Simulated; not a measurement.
**MoSe2: response to strain**

Start from MoSe2 in the 2H-MoS2 type structure (space group P6_3/mmc, No. 194; a = 3.305 Å, c = 13.091 Å; layered, stacked along the Cartesian z axis). Axes: x lies along a and z along c of the hexagonal cell.

Strains are applied to the cell and any free atomic positions relax; under biaxial strain the out-of-plane vector relaxes too.

All numbers come from plane-wave PAW DFT at the r2SCAN+rVV10 level (unnamed code 500 eV), scalar-relativistic without spin-orbit coupling, earlier PAW set.

Candidates:
(a) biaxial strain −3.43 %, plane normal [001], relaxed out of plane
(b) strain tensor (xx, yy, zz, yz, xz, xy) = (−1.77, +1.78, +0.88, +1.19, −1.06, −0.68) %
(c) biaxial strain +4.55 %, plane normal [001], relaxed out of plane

For the base:

The band gap comes out as 0.98 eV.

Question: Order them by band gap, lowest first.

Answer: (c) biaxial strain +4.55 %, plane normal [001], relaxed out of plane (0.39 eV), (b) strain tensor (xx, yy, zz, yz, xz, xy) = (−1.77, +1.78, +0.88, +1.19, −1.06, −0.68) % (1.02 eV), (a) biaxial strain −3.43 %, plane normal [001], relaxed out of plane (1.11 eV)

Whether these cells are dynamically stable was not tested.
